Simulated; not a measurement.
Impurities on the F site of rock-salt LiF. The bounds on chemical potentials count only the phases computed here; "not settled" covers levels within 0.1 eV of a band edge and carriers that are partly localised.

The numbers are results of PBE, PAW (plane waves to 420 eV), not measurements. Details: 64-site cell; 2×2×2 shifted k-points; host gap 8.83 eV; charged states image-corrected; no spin–orbit coupling; energies good to tenths of an eV; flagged in the runs: for some of the defects a doubtful potential alignment, a strain field that reaches the edge of the cell.

```tsv
impurity	neighbours in the neutral state (Å)	moment (μB)	E_f of the neutral state (eV; limit and bounding phases)	levels above the VBM (eV)
H	Li 2.04, Li 2.04, Li 2.04, Li 2.04, Li 2.04, Li 2.04	not spin-polarised	7.91 (F-rich, HF molecule)	(+1/0) 1.94
Cl	Li 2.23, Li 2.23, Li 2.23, Li 2.23, Li 2.23, Li 2.23	not spin-polarised	1.36 (Li-rich, LiCl (Fm-3m))	(+1/0) 0.36
O	Li 2.04, Li 2.04, Li 2.06, Li 2.06, Li 2.08, Li 2.08	1.0	4.04 (Li-rich, Li2O (Fm-3m))	(+1/0) 0.75; (0/−1) 2.67
Br	Li 2.29, Li 2.29, Li 2.29, Li 2.29, Li 2.29, Li 2.29	not spin-polarised	–	(+1/0) 0.94
Se	Li 2.30, Li 2.30, Li 2.30, Li 2.30, Li 2.30, Li 2.30	1.0	6.33 (Li-rich, Li2Se (Fm-3m))	(+1/0) 2.51; (0/−1) 3.79
S	Li 2.25, Li 2.26, Li 2.26, Li 2.26, Li 2.26, Li 2.26	1.0	5.63 (Li-rich, Li2S (Fm-3m))	(+1/0) 2.14; (0/−1) 3.45
I	Li 2.39, Li 2.39, Li 2.39, Li 2.39, Li 2.40, Li 2.40	not spin-polarised	–	not settled
```

Deep levels: H, Cl, O, Br, Se, S. Shallow donors: none. Shallow acceptors: none. No level in the gap: none. Not decided here: I.
